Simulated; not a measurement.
Start from Ti₂O₃ (space group P2_1/m, No. 11; a cell from a computed database, its experimental status unchecked).

```
Ti2O3
1.0
    4.99204     0.00000     0.00000
    0.00000     2.92822     0.00000
   -1.86432     0.00000     7.32806
Ti O
4 6
Direct
  0.16330   0.25000   0.65848
  0.83670   0.75000   0.34152
  0.23712   0.25000   0.01825
  0.76288   0.75000   0.98175
  0.05693   0.75000   0.82941
  0.94307   0.25000   0.17059
  0.21745   0.75000   0.50525
  0.78255   0.25000   0.49475
  0.51596   0.25000   0.84481
  0.48404   0.75000   0.15519
```

Calculations: plane-wave PAW DFT at the PBEsol level (unnamed code 420 eV), no spin-orbit coupling.

One change was made to it. Results:

```
quantity                          base    after
-----------------------------  -------  -------
band gap                          zero  0.15 eV
shortest interatomic distance  1.927 Å  2.073 Å
```

Which change produced these results?
A. O → C
B. Ti → Hf
C. Ti → Sn

B, Ti → Hf. For comparison, the band gap in the other runs: O → C gives zero; Ti → Sn gives 1.36 eV.

With Hf present, leaving out spin-orbit coupling can change the band edges. No phonon test of stability was made. As relaxed here, Hf2O3, Ti2C3 and Sn2O3 are hypothetical phases, not in the database extracts checked. No Hubbard U is applied, and correlation can decide whether such a compound is a metal. All final runs are without spin polarisation. Sn2O3 changed shape or symmetry markedly on relaxing and may have left the parent's structure type. The zero or small gap of Hf2O3 and Ti2O3 can change with the level of theory.
